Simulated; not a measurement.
Take Ge in the diamond structure (space group Fd-3m, No. 227; a = 5.762 Å) as the base.

Computed with PBE (PAW; 420 eV plane waves; no spin-orbit coupling), earlier PAW set.

For the base:

```
Property              Result
-------------------  -------
Band gap                zero
Lattice parameter a  5.762 Å
```

One thing is altered: every Ge is replaced by As; the structure is relaxed again.

Q: What does the calculation give for the band gap after the change?

A: The band gap stays zero.

Q: What does the calculation give for the lattice parameter a after the change?

A: The lattice parameter a increases by 0.3453 Å, from 5.762 Å to 6.108 Å.

Whether these cells are dynamically stable was not tested. As relaxed here, As is a hypothetical phase, not in the database extracts checked. The zero or small gap of Ge can change with the level of theory.
